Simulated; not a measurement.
## Phonons of CaTiO₃ in the cubic perovskite structure at temperature

Method: the stochastic self-consistent harmonic approximation in a 2×2×2 supercell, PBEsol density-functional theory (plane waves, PAW). The cell was generated from a structure type, relaxed within its symmetry, and need not be the phase found at ambient conditions. The cell is fixed at its relaxed static size. Melting and transitions to other phases are not modelled. No magnetic order is allowed for. Frequencies in cm⁻¹ at q = (0.00, 0.00, 0.50) (fractions of the primitive reciprocal vectors), each column in ascending order, rows equal in every column written once; i marks an imaginary mode. The auxiliary (Gaussian) frequencies are positive by construction; the free-energy Hessian decides stability.

| harmonic | Gaussian 300 K | Hessian 300 K | Gaussian 1000 K | Hessian 1000 K |
|---|---|---|---|---|
| 43 | 139 | 118 | 152 | 133 |
| 82 | 141 | 129 | 157 | 135 |
| 127 | 209 | 189 | 241 | 218 |
| 127 | 209 | 189 | 248 | 224 |
| 200 | 229 | 215 | 248 | 224 |
| 209 | 273 | 252 | 285 | 258 |
| 262 | 281 | 268 | 293 | 272 |
| 284 | 309 | 297 | 315 | 299 |
| 528 | 531 | 519 | 531 | 511 |
| 564 | 538 | 530 | 561 | 542 |
| 809 | 766 | 737 | 769 | 723 |

```
Quantity                                                                       Result
--------------------------------------------------------------------  ---------------
pressure at 300 K in this cell                                        0.23 ± 0.08 GPa
pressure at 1000 K in this cell                                       3.59 ± 0.11 GPa
pressure near 300 K by path-integral sampling of the fitted surface         -2.34 GPa
pressure near 1000 K by path-integral sampling of the fitted surface         2.02 GPa
static pressure                                                              0.01 GPa
```

Over all wave vectors of the supercell the softest harmonic mode is 208i cm⁻¹ at q = (0.50, 0.50, 0.50); the softest of the Hessian is 63i cm⁻¹ at q = (0.00, 0.50, 0.50) at 300 K (error 13; the run's verdict: unstable), 42i cm⁻¹ at q = (0.50, 0.50, 0.50) at 1000 K (error 53; the run's verdict: undecided).

The path-integral sampling is free to leave the cubic arrangement within the fixed cell. Its mean-square displacement of oxygen is 0.20 Å² at both 300 K and 1000 K, where vibration about the cubic sites would grow with temperature. This points to tilted octahedra, so the path-integral pressures should not be read as those of an untilted cubic phase.

The program is a first-principles code.
